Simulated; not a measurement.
Take ZnS in the zinc blende structure (space group F-43m, No. 216; a = 5.4434 Å) as the base. Axes: x, y, z lie along the cube axes.

All numbers come from DFT with PBE, PAW potentials and a 420 eV plane-wave cutoff, no SOC.

Before the change:

The shortest interatomic distance comes out as 235.7 pm. The pressure comes out as 0.1 kbar, the gap character comes out as direct at Γ and the band gap is 2.02 eV. The valence-band top at Γ is 0.00, 0.00, 0.00 eV.

Modification: uniaxial strain ε_zz = −2.00 %, all other strain components held at zero, atoms relaxed at fixed cell.

Predict the new shortest interatomic distance.

The shortest interatomic distance falls by 1.6 pm (235.7 pm → 234.1 pm).

What happens to the pressure?

The pressure (mean of the normal stresses, compression positive) rises by 14.59 kbar, from 0.1 kbar to 14.6 kbar.

What happens to the gap character?

The gap character remains direct at Γ.

What does the calculation give for the band gap after the change?

The band gap increases by 0.04 eV (2.02 eV → 2.06 eV).

Estimate the effect on the valence-band top at Γ.

The valence-band top at Γ (three highest levels, from the VBM) goes from 0.00, 0.00, 0.00 eV to 0.00, -0.07, -0.07 eV.

Whether these cells are dynamically stable was not tested. Labels are those of the standard path for the cell's own space group.
